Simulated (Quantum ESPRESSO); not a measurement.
A self-consistent single point of PbSe (Fm-3m, 2 atoms in the cell) with Quantum ESPRESSO

Computed with PBE, PSlibrary ultrasoft (PBE) pseudopotentials (plane waves; Quantum ESPRESSO).

The input file:

```fortran
&control
 calculation = 'scf'
 prefix = 'pbse'
 outdir = './out'
 pseudo_dir = './'
 tprnfor = .true.
 tstress = .true.
/
&system
 ibrav = 0
 nat = 2
 ntyp = 2
 ecutwfc = 55
 ecutrho = 330
 occupations = 'smearing'
 smearing = 'gauss'
 degauss = 0.000734986
/
&electrons
 conv_thr = 1.0d-9
 mixing_beta = 0.7
/
ATOMIC_SPECIES
Pb   207.2000  Pb.pbe-dn-rrkjus_psl.1.0.0.UPF
Se    78.9710  Se.pbe-n-rrkjus_psl.1.0.0.UPF
ATOMIC_POSITIONS crystal
Pb    0.000000000    0.000000000    0.000000000
Se    0.500000000    0.500000000    0.500000000
K_POINTS automatic
6 6 6  0 0 0
CELL_PARAMETERS bohr
   0.000000000     5.787660422     5.787660422
   5.787660422     0.000000000     5.787660422
   5.787660422     5.787660422     0.000000000
```

Output (repeated stretches shortened):

```
     file Pb.pbe-dn-rrkjus_psl.1.0.0.UPF: wavefunction(s)  6S 5D renormalized
     Message from routine setup:
     using ibrav=0 with symmetry is DISCOURAGED, use correct ibrav instead
     G-vector sticks info
     --------------------
     sticks:   dense  smooth     PW     G-vecs:    dense   smooth      PW
     Sum        1519    1027    301                39237    21331    3479

     bravais-lattice index     =            0
     lattice parameter (alat)  =       8.1850  a.u.
     unit-cell volume          =     387.7387 (a.u.)^3
     number of atoms/cell      =            2
     number of atomic types    =            2
     number of electrons       =        20.00
     number of Kohn-Sham states=           14
     kinetic-energy cutoff     =      55.0000  Ry
     charge density cutoff     =     330.0000  Ry
     scf convergence threshold =      1.0E-09
     mixing beta               =       0.7000
     number of iterations used =            8  plain     mixing
     Exchange-correlation= PBE
                           (   1   4   3   4   0   0   0)

     crystal axes: (cart. coord. in units of alat)
               a(1) = (   0.000000   0.707107   0.707107 )
               a(2) = (   0.707107   0.000000   0.707107 )
               a(3) = (   0.707107   0.707107   0.000000 )

     reciprocal axes: (cart. coord. in units 2 pi/alat)
               b(1) = ( -0.707107  0.707107  0.707107 )
               b(2) = (  0.707107 -0.707107  0.707107 )
               b(3) = (  0.707107  0.707107 -0.707107 )

     ./Pb.pbe-dn-rrkjus_psl.1.0.0.UPF
     Pseudo is Ultrasoft + core correction, Zval = 14.0
     Using radial grid of 1281 points,  6 beta functions with:
     Q(r) pseudized with 0 coefficients

     ./Se.pbe-n-rrkjus_psl.1.0.0.UPF
     Pseudo is Ultrasoft + core correction, Zval =  6.0
     Using radial grid of 1211 points,  4 beta functions with:
     Q(r) pseudized with 0 coefficients

     atomic species   valence    mass     pseudopotential
     Pb               14.00   207.20000     Pb( 1.00)
     Se                6.00    78.97100     Se( 1.00)

     48 Sym. Ops., with inversion, found

   Cartesian axes

     site n.     atom                  positions (alat units)
         1        Pb     tau(   1) = (   0.0000000   0.0000000   0.0000000  )
         2        Se     tau(   2) = (   0.7071068   0.7071068   0.7071068  )

     number of k points=    16  Gaussian smearing, width (Ry)=  0.0007
                       cart. coord. in units 2pi/alat
        k(    1) = (   0.0000000   0.0000000   0.0000000), wk =   0.0092593
        k(    2) = (   0.1178511   0.1178511  -0.1178511), wk =   0.0740741
        k(    3) = (   0.2357023   0.2357023  -0.2357023), wk =   0.0740741
   [... 13 lines left out ...]

     Dense  grid:    39237 G-vectors     FFT dimensions: (  48,  48,  48)

     Smooth grid:    21331 G-vectors     FFT dimensions: (  40,  40,  40)

     Initial potential from superposition of free atoms

     starting charge      19.9976, renormalised to      20.0000

     Self-consistent Calculation

     iteration #  1     ecut=    55.00 Ry     beta= 0.70
     Davidson diagonalization with overlap
     ethr =  1.00E-02,  avg # of iterations =  3.9

     Threshold (ethr) on eigenvalues was too large:
     Diagonalizing with lowered threshold

     Davidson diagonalization with overlap
     ethr =  3.95E-04,  avg # of iterations =  1.8

     total energy              =    -156.30285163 Ry
     estimated scf accuracy    <       0.07644812 Ry

     iteration #  2     ecut=    55.00 Ry     beta= 0.70
     Davidson diagonalization with overlap
     ethr =  3.82E-04,  avg # of iterations =  2.4

     total energy              =    -156.32261467 Ry
     estimated scf accuracy    <       0.04976710 Ry

     iteration #  3     ecut=    55.00 Ry     beta= 0.70
     Davidson diagonalization with overlap
     ethr =  2.49E-04,  avg # of iterations =  2.0

     total energy              =    -156.33350652 Ry
     estimated scf accuracy    <       0.00040402 Ry

   [... 3 blocks of this kind left out ...]

     iteration #  7     ecut=    55.00 Ry     beta= 0.70
     Davidson diagonalization with overlap
     ethr =  1.27E-10,  avg # of iterations =  2.1

     total energy              =    -156.33360820 Ry
     estimated scf accuracy    <          4.7E-09 Ry

     iteration #  8     ecut=    55.00 Ry     beta= 0.70
     Davidson diagonalization with overlap
     ethr =  2.37E-11,  avg # of iterations =  2.0

     End of self-consistent calculation

          k = 0.0000 0.0000 0.0000 (  2685 PWs)   bands (ev):

    -8.7039  -8.7039  -8.7039  -8.6997  -8.6997  -5.4466   1.8200   6.2706
     6.2706   6.2706  12.8597  12.8597  12.8597  14.6581

          k = 0.1179 0.1179-0.1179 (  2683 PWs)   bands (ev):

    -8.7067  -8.7067  -8.7027  -8.6947  -8.6947  -5.2402   1.1686   6.3412
     6.3412   6.7136  11.2758  11.7992  11.7992  14.4893

   [... 14 blocks of this kind left out ...]

     the Fermi energy is     8.3613 ev

!    total energy              =    -156.33360820 Ry
     estimated scf accuracy    <          1.1E-10 Ry
     smearing contrib. (-TS)   =      -0.00000000 Ry
     internal energy E=F+TS    =    -156.33360820 Ry

     The total energy is F=E-TS. E is the sum of the following terms:
     one-electron contribution =     -42.93291007 Ry
     hartree contribution      =      33.34713453 Ry
     xc contribution           =     -39.03910107 Ry
     ewald contribution        =    -107.70873159 Ry

     convergence has been achieved in   8 iterations

     Forces acting on atoms (cartesian axes, Ry/au):

     atom    1 type  1   force =     0.00000000    0.00000000    0.00000000
     atom    2 type  2   force =     0.00000000    0.00000000   -0.00000000

     Total force =     0.000000     Total SCF correction =     0.000000

          total   stress  (Ry/bohr**3)                   (kbar)     P=       16.78
   0.00011406   0.00000000   0.00000000           16.78        0.00        0.00
   0.00000000   0.00011406   0.00000000            0.00       16.78        0.00
   0.00000000   0.00000000   0.00011406            0.00        0.00       16.78

   JOB DONE.
```

The run converged in 8 iterations.

The starting cell comes from a database of computed structures (which also holds hypothetical and non-ambient phases and stackings), without a prior relaxation at this level. Its lattice was rescaled by a random factor within 2.5 % of one.
